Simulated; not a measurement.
We consider wurtzite ZnTe (metastable phase), described by r²SCAN+rVV10 (plane waves, PAW).

Numerical settings: plane-wave cutoff 560 eV, 12×12×6 k mesh (along the axes of the cell as run), Fermi–Dirac smearing 0.01 eV, scalar-relativistic PAW data made under PBE.

On both sides of the equilibrium volume: at 27.561 Å³/atom the pressure is 1.10 GPa and the direct gap at Γ 1.978 eV; at 28.685 Å³/atom they are -0.98 GPa and 1.778 eV. The fitted bulk modulus is 51.9 GPa.

**Question.** Work out the volume deformation potential of this gap and its pressure coefficient, in two ways.

**Answer.** a_V = dE_g/d ln V = (1.778 − 1.978)/ln(28.685/27.561) = -5.00 eV. Since dP = −B d ln V, dE_g/dP = −a_V/B = 96 meV/GPa. Straight from the pressures: (1.978 − 1.778)/(1.10 − (-0.98)) = 96 meV/GPa. At this level and over this range the gap at Γ widens under pressure.

Spin–orbit coupling is not included; with these elements it can move the gap by several tenths of an eV or more.

Note: the bulk modulus comes from volumes at which shape and atoms were relaxed.
